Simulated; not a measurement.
The parent structure is ZnSe in the zinc blende structure (space group F-43m, No. 216; a = 5.7330 Å). Axes: x, y, z lie along the cube axes.

Modification: uniaxial stress, 1 GPa compression along z, with the cell and atoms free to relax against it.

Levels (PAW): PBE (420 eV, spin-orbit coupling left out); r2SCAN (500 eV, no spin-orbit coupling).

The geometry is relaxed with PBE.

| Quantity | Value |
|---|---|
| PBE gap character | direct at Γ |
| PBE lowest conduction level above the VBM at special points | Γ 1.10 eV; N 2.42 eV; M 2.90 eV; X 3.03 eV |
| PBE width of the top valence band | 2.61 eV |
| PBE electron mass | 0.090 mₑ (at Γ) |

### Question
Predict the gap character, lowest conduction level above the VBM at special points, width of the top valence band and electron mass from r2SCAN.

### Answer
The gap character is still direct at Γ; the lowest conduction level above the VBM at special points changes from Γ 1.10 eV; N 2.42 eV; M 2.90 eV; X 3.03 eV to Γ 1.67 eV; N 2.92 eV; M 3.24 eV; X 3.38 eV; the width of the top valence band grows by 0.044 eV, from 2.61 eV to 2.66 eV; the electron mass goes from 0.090 mₑ (at Γ) to 0.12 mₑ (at Γ).

Single points use the geometry relaxed with PBE. Load acts through the strain it causes; cell and atoms are relaxed under it. Masses are band curvatures over ±0.01 Å⁻¹ around the edge. Stability under load was not tested beyond the relaxation. k-point labels follow each cell's own Brillouin zone.
